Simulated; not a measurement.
System: cubic perovskite BaZrO₃. Method: PBE0 (PAW).

The run printed, among other lines:

```
WARN output.stress: scf.exx.energy_threshold = 1e-6 eV is looser than the 5e-8 eV advised for a stress under a hybrid functional (1e-8 eV for each atom of the …
Crystal: 5 atoms, lattice volume = 73.663 Å³
Basis set: ecut = 460 eV, 1647 PW (Γ), exchange–correlation on 60×60×60 points (8 copies of the dense FFT grid, shifted against one another)
Bands: 25, of which v1, the nominal top of the filled ones, is band 20 counted from 1 (19 counted from 0)
Symmetry: 48 space group operations
Space group: Pm-3m (ITA 221), of the structure as read, at distance tolerance 4.2e-5 Å
k-points: 20 of 216
Functional: x = pbe(κ = 0.804, μ = 0.2195149727645171), c = pbe(β = 0.06672455060314922), warm-up for x = 0.75 pbe(κ = 0.804, μ = 0.2195149727645171) + 0.25 exact, c = pbe(β = 0.06672455060314922)
SCF iter   1: F=—  HF=-11844.685704 eV  |F-HF|=—  |Δ(HF+E_count)|=         —  Δρ=1.18e-3  dr2=3.65e-4
SCF iter   2: F=-11844.686388 eV  HF=-11844.686313 eV  |F-HF|=7.52e-5  |Δ(HF+E_count)|=   6.09e-4  Δρ=5.57e-4  dr2=6.76e-5
Crystal: 5 atoms, lattice volume = 73.663 Å³
Initial density: handed on by an earlier stage of this run
Functional: x = 0.75 pbe(κ = 0.804, μ = 0.2195149727645171) + 0.25 exact, c = pbe(β = 0.06672455060314922)
  ...
Crystal: 5 atoms, lattice volume = 73.663 Å³
SCF iter   5: F=—  HF=-11850.466712 eV  |F-HF|=—  |Δ(HF+E_count)|=   3.12e-8  Δρ=1.97e-6  dr2=1.34e-9
SCF iter   6: F=-11850.466712 eV  HF=-11850.466712 eV  |F-HF|=8.37e-11  |Δ(HF+E_count)|=  4.22e-10  Δρ=4.75e-7  dr2=3.37e-10
SCF 3 converged in 6 iterations: F = -11850.466712 eV  dr2 = 3.37e-10
Free energy (F): -11850.466712 eV
Internal energy: -11850.466712 eV  (E = F + TS)
E sigma→0 (E₀):  -11850.466712 eV
Fermi energy:    11.141334 eV
--- Forces (eV/Å), atoms counted from 1 ---
  atom   1  Ba     0.00000000     0.00000000    -0.00000000
  atom   2  Zr     0.00000000     0.00000000     0.00000000
  atom   3  O      0.00000000    -0.00000000    -0.00000000
  atom   4  O      0.00000000    -0.00000000    -0.00000000
  atom   5  O      0.00000000     0.00000000    -0.00000000
--- Stress (GPa, compression-positive) ---
        0.000085      -0.000000       0.000000
       -0.000000       0.000085       0.000000
        0.000000       0.000000       0.000085
  P = ⅓ Tr σ = 0.0001 GPa (0.001 kbar)
```

Task: Write an input file that produces this run.

Result: This is not unique; one that fits is 
Input:
```yaml
crystal:
  lattice:
    - [4.1919484147, 0.0, 0.0]
    - [0.0, 4.1919484147, 0.0]
    - [0.0, 0.0, 4.1919484147]
  atoms:
    - { symbol: Ba, position: [0.0, 0.0, 0.0] }
    - { symbol: Zr, position: [0.5, 0.5, 0.5] }
    - { symbol: O, position: [0.5, 0.0, 0.5] }
    - { symbol: O, position: [0.0, 0.5, 0.5] }
    - { symbol: O, position: [0.5, 0.5, 0.0] }
basis:
  ecutwfc: 460
  ecutrho_ratio: 4
  xc_grid: 2
kpoints:
  mp_grid: { grid: [6, 6, 6] }
hamiltonian:
  xc: pbe0
  dispersion: none
  pseudopotentials: { kind: paw }
scf:
  occupations: { method: fermi_dirac, width: 0.01 }
  convergence: { dr2_threshold: 0.0000000005 }
output:
  forces: true
  stress: true
  eigenvalues: true
```

The PAW data were made under PBE.

Note: the relaxation could not lower the start's symmetry, so the cell can be a saddle point above a distorted one.
